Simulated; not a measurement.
Defect migration in fcc Al: interstitial B, neutral cell. All values below come from PBE, PAW (plane waves to 420 eV).

32-site cell at the relaxed PBE lattice, a 3×3×3 k-point mesh shifted by half a step, smearing 0.10 eV, spin-restricted, no finite-size correction. No zero-point or tunnelling terms. Sites that were not tried may lie lower.

Barriers: single points on a 5×5×5 k-point mesh shifted by half a step at the bands' geometries.

Relaxed starting cell (atoms counted from 1):

```
CELL_PARAMETERS angstrom
      8.08392     0.00000     0.00000
      0.00000     8.08392     0.00000
      0.00000     0.00000     8.08392
ATOMIC_POSITIONS crystal
  Al 0.99668 0.99734 0.99866
  Al 0.99682 0.99740 0.50484
  Al 0.99654 0.50362 0.99860
  Al 0.99667 0.50351 0.50485
  Al 0.50293 0.99716 0.99860
  Al 0.50286 0.99718 0.50481
  Al 0.50298 0.50353 0.99857
  Al 0.50293 0.50348 0.50483
  Al 0.98432 0.25049 0.25159
  Al 0.99793 0.25040 0.75186
  Al 0.99799 0.75061 0.25164
  Al 0.99922 0.75044 0.75162
  Al 0.51560 0.25045 0.25178
  Al 0.50168 0.25034 0.75159
  Al 0.50173 0.75026 0.25156
  Al 0.50041 0.75041 0.75166
  Al 0.25004 0.98486 0.25171
  Al 0.24980 0.99850 0.75172
  Al 0.24965 0.51608 0.25169
  Al 0.24981 0.50230 0.75172
  Al 0.74978 0.99859 0.25161
  Al 0.74985 0.99984 0.75165
  Al 0.74992 0.50233 0.25161
  Al 0.74981 0.50100 0.75160
  Al 0.24990 0.25039 0.98591
  Al 0.24969 0.25040 0.51716
  Al 0.24976 0.75042 0.99972
  Al 0.24983 0.75037 0.50346
  Al 0.74969 0.25039 0.99967
  Al 0.74992 0.25034 0.50348
  Al 0.74987 0.75046 0.00112
  Al 0.74985 0.75047 0.50216
  B  0.25002 0.25051 0.25149
```

End state 1 differs by these moves (Å; atoms that move under 0.08 Å are left out):

| atom | element | Δx | Δy | Δz |
|---|---|---|---|---|
| 4 | Al | -0.10 | -0.03 | -0.03 |
| 8 | Al | 0.10 | -0.03 | -0.03 |
| 9 | Al | 0.10 | -0.03 | -0.03 |
| 13 | Al | -0.10 | -0.03 | -0.03 |
| 17 | Al | 0.00 | 0.12 | -0.02 |
| 19 | Al | 0.00 | -0.13 | -0.13 |
| 20 | Al | 0.00 | -0.02 | 0.12 |
| 25 | Al | 0.00 | -0.02 | 0.12 |
| 26 | Al | 0.00 | -0.13 | -0.13 |
| 28 | Al | 0.00 | 0.12 | -0.02 |
| 33 | B | 0.00 | 2.02 | 2.02 |

What is the computed forward and backward barriers to end state 1 (PBE, PAW)?

forward 1.02 eV, backward 1.02 eV; at the saddle point atom 33 has neighbours 2 Al at 1.98, 2 Al at 2.31, 2 Al at 2.35 Å. The saddle point's order was not checked, and it lies on a symmetry element of the cell, where a band can be held.
